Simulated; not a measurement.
Step 1 of the relaxation of H interstitial in CuAl2 (I4/mcm), charge 0: positions (Å) and forces (eV/Å). Computed with PBE, PAW (plane waves to 420 eV). 4×4×4 shifted k-points, no spin polarisation. The relaxation began from host sites. No random moves were made, so the site's symmetry is held. Other starts of this defect can end lower.

```
49
Lattice="6.0572 6.0572 0.0000 -6.0572 6.0572 0.0000 0.0000 0.0000 9.7533" Properties=species:S:1:pos:R:3:forces:R:3 pbc="T T T"
Al    -0.9597     2.0689     2.4383   -0.0023   -0.0183    0.0018
Al    -3.9883     5.0976     0.0000   -0.4159   -0.1635   -0.1764
Al     0.9597     2.0689     0.0000    0.0006   -0.0006   -0.0114
Al    -0.9597     3.9883     0.0000    0.3670   -0.3670   -0.2787
Al    -2.0689     5.0976     2.4383   -0.0250    0.0250    0.6028
Al    -3.9883     7.0169     2.4383    0.0290   -0.0290    0.1189
Al     0.9597     3.9883     2.4383    0.0183    0.0023    0.0018
Al    -2.0689     7.0169     0.0000    0.1635    0.4159   -0.1764
Al     2.0689     5.0976     0.0000    0.0050    0.0192   -0.0040
Al    -0.9597     8.1262     2.4383   -0.0417   -0.0653   -0.0076
Al     3.9883     5.0976     2.4383   -0.0100    0.0100    0.0125
Al     2.0689     7.0169     2.4383    0.0078   -0.0078    0.0272
Al     0.9597     8.1262     0.0000    0.0085   -0.0085   -0.0158
Al    -0.9597    10.0455     0.0000   -0.0156    0.0156   -0.0041
Al     3.9883     7.0169     0.0000   -0.0192   -0.0050   -0.0040
Al     0.9597    10.0455     2.4383    0.0653    0.0417   -0.0076
Cu     0.0000     0.0000     1.2192    0.0456   -0.0022   -0.0187
Cu     0.0000     0.0000     3.6575   -0.0100   -0.0026    0.0201
Cu    -3.0286     3.0286     1.2192   -0.1123   -0.3081    0.0862
Cu    -3.0286     3.0286     3.6575    0.0047    0.0164   -0.0323
Cu     3.0286     3.0286     1.2192    0.0022   -0.0456   -0.0187
Cu     3.0286     3.0286     3.6575    0.0026    0.0100    0.0201
Cu     0.0000     6.0572     1.2192    0.3081    0.1123    0.0862
Cu     0.0000     6.0572     3.6575   -0.0164   -0.0047   -0.0323
Al    -0.9597     2.0689     7.3150   -0.0166   -0.0221   -0.0153
Al    -3.9883     5.0976     4.8767   -0.0239   -0.0009    0.0370
Al     0.9597     2.0689     4.8767   -0.0118    0.0118   -0.0020
Al    -0.9597     3.9883     4.8767    0.0131   -0.0131    0.0250
Al    -2.0689     5.0976     7.3150    0.0310   -0.0310   -0.0273
Al    -3.9883     7.0169     7.3150   -0.0121    0.0121   -0.0483
Al     0.9597     3.9883     7.3150    0.0221    0.0166   -0.0153
Al    -2.0689     7.0169     4.8767    0.0009    0.0239    0.0370
Al     2.0689     5.0976     4.8767    0.0283   -0.0050    0.0001
Al    -0.9597     8.1262     7.3150    0.0044   -0.0110   -0.0315
Al     3.9883     5.0976     7.3150   -0.0123    0.0123   -0.0348
Al     2.0689     7.0169     7.3150    0.0086   -0.0086   -0.0029
Al     0.9597     8.1262     4.8767    0.0029   -0.0029    0.0035
Al    -0.9597    10.0455     4.8767   -0.0160    0.0160    0.0309
Al     3.9883     7.0169     4.8767    0.0050   -0.0283    0.0001
Al     0.9597    10.0455     7.3150    0.0110   -0.0044   -0.0315
Cu     0.0000     0.0000     6.0958   -0.0025    0.0054    0.0266
Cu     0.0000     0.0000     8.5342   -0.0038    0.0024   -0.0052
Cu    -3.0286     3.0286     6.0958    0.0113   -0.0175   -0.0230
Cu    -3.0286     3.0286     8.5342   -0.0093   -0.0124   -0.0326
Cu     3.0286     3.0286     6.0958   -0.0054    0.0025    0.0266
Cu     3.0286     3.0286     8.5342   -0.0024    0.0038   -0.0052
Cu     0.0000     6.0572     6.0958    0.0175   -0.0113   -0.0230
Cu     0.0000     6.0572     8.5342    0.0124    0.0093   -0.0326
H     -2.2170     5.2456     0.5798   -0.4122    0.4122   -0.0461
```

The cell's energy here lies 0.58 eV above the relaxed end, reached after 9 steps.
